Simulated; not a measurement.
A stack in vacuum: 4 layers of MoSSe, started at parallel, no shift (MoSSe trigonal-prismatic (1H), every layer with S below and Se above; facing S atop Se, which symmetry holds and which is mostly a maximum against sliding).

Level of theory: PBE+D3(BJ) (plane waves to 420 eV, PAW). Scalar-relativistic, without spin–orbit coupling; the runs are not spin-polarised; PBE gaps are too small against experiment. Its k-point mesh 12×12×1, Fermi–Dirac width 0.01 eV. A dipole correction is on.

Q: Predict its spacing and gap.

A: 
```
Item                                                                                                           Value
---------------------------------------------------------------------  ---------------------------------------------
gap between facing atomic planes                                                                  3.57, 3.57, 3.58 Å
step of the vacuum level across the stack (top less bottom)                                                 -2.38 eV
PBE gap over the mesh and listed points off it                         0.03 eV, indirect (lowest direct gap 0.05 eV)
valence and conduction edges under the vacuum level of the lower face                               5.98 and 5.95 eV
```
